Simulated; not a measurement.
# Migration barriers: interstitial Na in theta Al2O3, charge state +1

Defect migration in theta Al2O3: interstitial Na, charge state +1. Calculation: PBE, PAW (plane waves to 420 eV).

120-site cell at the relaxed PBE lattice, the Γ point alone, smearing 0.01 eV, spin-restricted, no finite-size correction. Static, classical nuclei. The host's phase is taken as given; its stability against other phases was not computed. The charge state is imposed; whether it is stable for some Fermi level was not computed. Sites that were not tried may lie lower.

Barriers: single points on a 2×2×2 k-point mesh shifted by half a step at the bands' geometries.

```json
[
 {"Route": "Na moves alone to another site", "Start site over the lowest site run (eV)": "0.00", "Hop (Å)": "1.69", "Forward barrier (eV)": "0.35", "Backward barrier (eV)": "0.35", "Neighbours at the start": "2 Al at 2.38; O at 1.94, 2 O at 2.09, 2 O at 2.40 Å", "Neighbours at the saddle": "2 Al at 2.43; 2 O at 1.95, 2 O at 2.38, O at 2.51, O at 2.52 Å", "Saddle order": "not checked, on a symmetry element", "Forward, on the band's own sampling (eV)": "0.34"}
]
```

Paths come from climbing-image nudged elastic band runs.  A band can be held on a symmetry element, so unchecked saddle points there may be too high.
